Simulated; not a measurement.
The starting structures come from a database of crystals and need not be the phases stable at ambient conditions.

By PBEsol, the system below comes out a metal.

Number of open channels a spin (the run has no spin polarisation) at the Fermi level over the two-dimensional zone of Zn (Fm-3m, fcc (Cu type), 1 atom a cell, 15.2 Å³ an atom, -5 GPa at this level), current along the normal of (111), in fractions of the in-plane reciprocal vectors; no spin-orbit coupling.

The numbers are results of PBEsol (plane waves, PAW), not measurements.

```
|3333366333333336633333333336633336633333|
|3333663333333333336633333333663336663333|
|3666333333333333333333666336666696666663|
|6633333333333333333333333666666699666666|
|3333333333003333003333333333333399993333|
|3333333330333333333330333333333336666333|
|3333333303333333333333330333333336666663|
|3333333333333333333333333333333336666666|
|6333333333333333333333333333333333633333|
|3633333303333333333333333333303333363333|
|3336333333333333333333333333333333363333|
|3333633330333333333333333333333033336333|
|3333633333333333333333333333333033333633|
|3333363333033333333333333333333303333363|
|3333336333333333333333333333333333333336|
|3663366333333333333333333333333333333333|
|3366666633333333033333333333333303333333|
|3336666633333333303333333333333303333333|
|3333366633333333333300333333330033333333|
|3666669996666333333333333333333333333333|
|3366666696666633666333333333333333333666|
|3333666633666333333663333333333333336633|
|3333366633366633333333363333333333363333|
|3333336333333363333333333363333333633333|
```
Scale: ten equal steps from 0 (start of '0') to 3 (end of '9'), in the order '0123456789'; x runs from -0.500 to 0.476, y from -0.500 (bottom) to 0.476 (top).

**Question.** The cell's area is 6.69 Å². Estimate the mean number of channels and the conductance per area of one spin.

**Answer.** Mean 1.14 channels, 2 % of the zone closed; G/A = 3.874 × 10⁻⁵ S × 1.14 / 6.69 Å² = 0.66 × 10¹⁵ S/m².
